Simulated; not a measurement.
# How a calculation on a (110) slab of Zn (cut from a parent of space group no. 194; 10 atoms in the cell) responds to its settings

```
CELL_PARAMETERS angstrom
      4.82833     0.00000     0.00000
      0.00000     4.48654     0.00000
      0.00000     0.00000    21.22870
ATOMIC_POSITIONS crystal
  Zn 0.75000 0.75980 0.37685
  Zn 0.25000 0.09314 0.37685
  Zn 0.75000 0.25980 0.43842
  Zn 0.25000 0.59314 0.43842
  Zn 0.75000 0.75980 0.50000
  Zn 0.25000 0.09314 0.50000
  Zn 0.75000 0.25980 0.56158
  Zn 0.25000 0.59314 0.56158
  Zn 0.75000 0.75980 0.62315
  Zn 0.25000 0.09314 0.62315
```

Base run A: PBE, PAW files run with an electronic-structure code, self-consistent single point.

Its settings: kpoints.mp_grid.grid = 5 5 1; hamiltonian.xc = pbe; hamiltonian.pseudopotentials = {kind: paw} (the program's default PAW files); scf.occupations.method = cold; scf.occupations.width = 0.1 eV.

The starting cell comes from a database of computed structures (which also holds hypothetical and non-ambient phases and stackings), without a prior relaxation at this level. The slab is cut from that crystal, and its faces are unrelaxed. Its lattice was rescaled in the plane by a random factor within 2.5 % of one.

ΔF is the free energy per atom less that of run A. 

Run A gave: largest force (eV/Å) 0.679.

Runs:
- B: vacuum of 8 angstrom (first run: 16 Å); efield.axis: default → 3; efield.dipole_correction: default → true
- C: vacuum of 12 angstrom (first run: 16 Å); efield.axis: default → 3; efield.dipole_correction: default → true
- D: vacuum of 18 angstrom (first run: 16 Å); efield.axis: default → 3; efield.dipole_correction: default → true
- E: efield.axis: default → 3; efield.dipole_correction: default → true

What does run B change against A?

The free energy rises by 1.1 meV/atom and the largest force hardly changes (0.679 to 0.681 eV/Å).

```csv
run,ΔF (meV/atom),largest force (eV/Å)
A,0.00,0.679
B,1.11,0.681
C,0.01,0.679
D,0.00,0.679
E,0.00,0.679
```

Keys are those of the program.
